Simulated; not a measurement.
How the enthalpy of formation of SiSn (model structure, started from the CsCl type, Pm-3m, No. 221, 2 atoms in the cell) moves with the method

No measured value is used here.

```tsv
level (code)	value (eV/atom)
PBE	0.450
PBEsol	0.385
PBE-D3(BJ)	(withheld)
```

Task: Complete the blanks.

Result: 
- PBE-D3(BJ), value (eV/atom): 0.403

Density-functional levels without +SOC have no spin–orbit coupling, which shifts binding energies of heavy elements. PBE-D3(BJ): a distance lies near a switch of the dispersion term, which can move the cell. Each level is taken at its own relaxed cell. The program's density-functional and Hartree–Fock values are scalar-relativistic unless marked +SOC, with PAW data made under PBE.

A model structure was made by putting elements into a prototype or built by hand; it is no filed structure, need not be a known phase, and can be a saddle point held by its symmetry.
